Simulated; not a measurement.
Step 1 of the relaxation of Sn vacancy + 1 H in orthorhombic SnSe, charge −1: positions (Å) and forces (eV/Å). Computed with PBE-D3(BJ), PAW (plane waves to 420 eV). 2×2×2 shifted k-points, no spin polarisation. The relaxation began from host sites, with small random moves. Other starts of this defect can end lower.

```
72
Lattice="11.5039 0.0000 0.0000 0.0000 12.5129 0.0000 0.0000 0.0000 13.1432" Properties=species:S:1:pos:R:3:forces:R:3 pbc="T T T"
Sn     4.3960     3.1205     2.6164   -0.3630    0.1578    0.0482
Sn     7.1093     1.0487     1.7757    0.5050   -0.0154    0.2445
Sn    10.1498     3.1370     3.9587    0.1419   -0.0570   -0.0296
Se     1.6591     3.1853     2.2955    0.0886   -0.0335   -0.0073
Se     4.1405     0.9990     0.0833   -0.6611    0.2400    0.2195
Se     7.3920     3.1252     4.2783   -0.0131    0.0386   -0.0543
Se     9.9136     1.0594     2.1056   -0.3174   -0.0228   -0.1944
Sn     1.3637     1.0463     4.8025   -0.0265   -0.0594   -0.3025
Sn     4.3928     3.1325     6.9999   -0.0136    0.0004   -0.0484
Sn     7.1043     1.0475     6.1433   -0.0304   -0.0424    0.0199
Sn    10.1430     3.1239     8.3465    0.0344    0.0093   -0.0237
Se     1.6425     3.1363     6.6788    0.0486   -0.0244    0.1307
Se     4.1089     1.0448     4.4835    0.0695   -0.0022    0.0758
Se     7.3973     3.1358     8.6478   -0.0324   -0.0403    0.0351
Se     9.8559     1.0417     6.4669    0.0097    0.0302    0.0009
Sn     1.3469     1.0441     9.1812    0.0758   -0.1433    0.0488
Sn     4.3948     3.1369    11.3754   -0.0384    0.2059   -0.2181
Sn     7.1043     1.0462    10.5390    0.0902   -0.0205   -0.0851
Sn    10.1857     3.1662    12.7496    0.0337   -0.1736    0.0208
Se     1.6552     3.0798    11.0309    0.0096    0.1506    0.1591
Se     4.1190     1.0436     8.8712   -0.0406   -0.0001    0.0099
Se     7.3938     3.1266    13.0410    0.0034    0.0236   -0.0307
Se     9.8667     1.0452    10.8490   -0.0443    0.0651   -0.0210
Sn     1.3486     5.2080     0.4197    0.0614   -0.2030    0.3035
Sn     4.4033     7.3040     2.6085   -0.1231   -0.0074    0.0872
Sn     7.1061     5.2078     1.7759   -0.0248    0.0005   -0.0164
Sn    10.1447     7.2999     3.9679    0.1013    0.0347   -0.0098
Se     1.6345     7.2948     2.3047    0.0852    0.0314   -0.0341
Se     4.1015     5.2129     0.1132    0.0347    0.0161   -0.0649
Se     7.3993     7.3062     4.2703   -0.0620   -0.0295   -0.0109
Se     9.8598     5.2221     2.0773   -0.0377    0.0022   -0.0037
Sn     1.3630     5.2137     4.7975   -0.0544   -0.1680   -0.3579
Sn     4.3933     7.2956     6.9852   -0.0772    0.0500   -0.0322
Sn     7.1102     5.2216     6.1471   -0.0520   -0.0039    0.0191
Sn    10.1513     7.2914     8.3444    0.0100    0.0284   -0.0595
Se     1.6480     7.2928     6.6836    0.1064    0.0497    0.1820
Se     4.1124     5.2126     4.5008    0.1305    0.0702    0.0146
Se     7.3948     7.3012     8.6597    0.0148    0.0108   -0.0210
Se     9.8563     5.2164     6.4543    0.0133    0.0189    0.0775
Sn     1.3552     5.2082     9.1763    0.0298   -0.0542    0.0228
Sn     4.3940     7.2989    11.3826   -0.0205   -0.0041   -0.0484
Sn     7.1126     5.2187    10.5259   -0.0294   -0.0046    0.0372
Sn    10.1403     7.3025    12.7238    0.1028    0.0118    0.0322
Se     1.6380     7.3031    11.0565    0.0458   -0.0475   -0.0019
Se     4.1191     5.2144     8.8717   -0.0216   -0.0388    0.0673
Se     7.3978     7.2982    13.0242   -0.0656   -0.0073    0.0240
Se     9.8597     5.2218    10.8446    0.0021    0.0010   -0.0288
Sn     1.3584     9.3931     0.4212    0.0289    0.3497    0.3819
Sn     4.4041    11.4657     2.6101   -0.5148   -0.0836    0.0548
Sn     7.1132     9.3890     1.7638    0.0060    0.0164    0.0193
Sn    10.1497    11.4765     3.9535    0.1320    0.0302   -0.0550
Se     1.6241    11.5252     2.2856    0.2646   -0.3006   -0.0778
Se     4.1188     9.3832     0.1085    0.0104   -0.0383    0.0290
Se     7.3849    11.4687     4.2685    0.0003    0.0201   -0.0070
Se     9.8688     9.3906     2.0805   -0.0551   -0.0438   -0.0007
Sn     1.3470     9.3822     4.8006    0.0445    0.2211   -0.3095
Sn     4.3908    11.4765     6.9956   -0.0216   -0.0452   -0.0124
Sn     7.1150     9.3800     6.1490   -0.0699    0.0302    0.0163
Sn    10.1398    11.4726     8.3406    0.0742   -0.0030    0.0065
Se     1.6394    11.4700     6.6913    0.0432    0.0025   -0.0018
Se     4.1148     9.3923     4.4907    0.0233   -0.0973    0.0395
Se     7.3985    11.4658     8.6448   -0.0709    0.0459    0.0651
Se     9.8579     9.3903     6.4549    0.0315   -0.0694    0.0698
Sn     1.3574     9.3822     9.1918    0.0322    0.1150    0.0280
Sn     4.3981    11.4623    11.3781    0.0666   -0.3339   -0.3392
Sn     7.1119     9.3892    10.5377   -0.0582    0.0071   -0.0093
Sn    10.1756    11.4372    12.6797    0.1304    0.1859    0.2465
Se     1.6854    11.4683    11.1048   -0.1761    0.0781   -0.1702
Se     4.1122     9.3914     8.8787    0.0217   -0.0034   -0.0199
Se     7.4015    11.4731    13.0354   -0.0538    0.0132   -0.0189
Se     9.8596     9.3910    10.8358   -0.0012   -0.1233   -0.1025
H      2.6364     1.0135     0.2265    0.4131   -0.0180   -0.0083
```

The cell's energy here lies 0.27 eV above the relaxed end, reached after 8 steps.
